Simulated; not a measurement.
Data:

End structure of the (111) surface of silicon, H on every top atom (bottom of the slab: one H an atom):

```yaml
crystal:
  lattice:
    - [3.86787, 0.00000, 0.00000]
    - [1.93394, 3.34968, 0.00000]
    - [0.00000, 0.00000, 26.50000]
  atoms:
    - { symbol: Si, position: [0.33333, 0.33333, 0.36593] }
    - { symbol: Si, position: [0.66667, 0.66667, 0.39572] }
    - { symbol: Si, position: [0.66667, 0.66667, 0.48485] }
    - { symbol: Si, position: [0.00000, 0.00000, 0.51467] }
    - { symbol: Si, position: [0.00000, 0.00000, 0.60391] }
    - { symbol: Si, position: [0.33333, 0.33333, 0.63266] }
    - { symbol: H, position: [0.33333, 0.33333, 0.68946] }
    - { symbol: H, position: [0.33333, 0.33333, 0.30918] }
```

Slab: 8 atoms, 10.1 Å thick at the start with caps and adatoms (thin: gaps and levels are the slab's own); k 9x9x1, smearing 0.025 eV, dipole-corrected; single point; on the structure that PBE left under its start's symmetry; no spin, no spin-orbit, no U.

Q: What gap of the slab on its k-mesh does r2SCAN, at the PBE geometry run with an electronic-structure code give?

A: 1.34 eV

Q: What highest filled level below the top vacuum level does r2SCAN, at the PBE geometry give?

A: 4.94 eV
